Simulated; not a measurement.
# One system, several functionals: BP (zinc blende), {100} plane, cut in the gap of 1.14 Å between B and P layers, slip along <100>

Plane waves (420 eV; r2SCAN 500 eV), PAW. Every level runs on PBE's geometry and lattice, references too; where a level's own lattice differs, its energies carry a bias. One fault in a tilted cell, atoms relaxed along the normal alone, height held. The relaxation kept the symmetry of its start, so a lower minimum of less symmetry isn't excluded. Γ-centred 8×8×2 mesh, Fermi-Dirac smearing of 0.05 eV. Scalar-relativistic, no spin-orbit coupling.

```json
[
 {"level": "LDA", "highest fault energy of the shifts 1/6, 1/3, 1/2 and 2/3 (J/m²)": "6.42", "pressure of the bulk reference at PBE's lattice (GPa)": "-6.3", "cost of a single point against PBEsol's (rough)": "1.0"},
 {"level": "PBEsol", "highest fault energy of the shifts 1/6, 1/3, 1/2 and 2/3 (J/m²)": "…", "pressure of the bulk reference at PBE's lattice (GPa)": "…", "cost of a single point against PBEsol's (rough)": "1"},
 {"level": "PBE", "highest fault energy of the shifts 1/6, 1/3, 1/2 and 2/3 (J/m²)": "6.63", "pressure of the bulk reference at PBE's lattice (GPa)": "0.0", "cost of a single point against PBEsol's (rough)": "like PBEsol"},
 {"level": "r2SCAN", "highest fault energy of the shifts 1/6, 1/3, 1/2 and 2/3 (J/m²)": "7.12", "pressure of the bulk reference at PBE's lattice (GPa)": "…", "cost of a single point against PBEsol's (rough)": "2"}
]
```

Complete the blanks.


- PBEsol, highest fault energy of the shifts 1/6, 1/3, 1/2 and 2/3 (J/m²): 6.46
- PBEsol, pressure of the bulk reference at PBE's lattice (GPa): -3.1
- r2SCAN, pressure of the bulk reference at PBE's lattice (GPa): -1.3
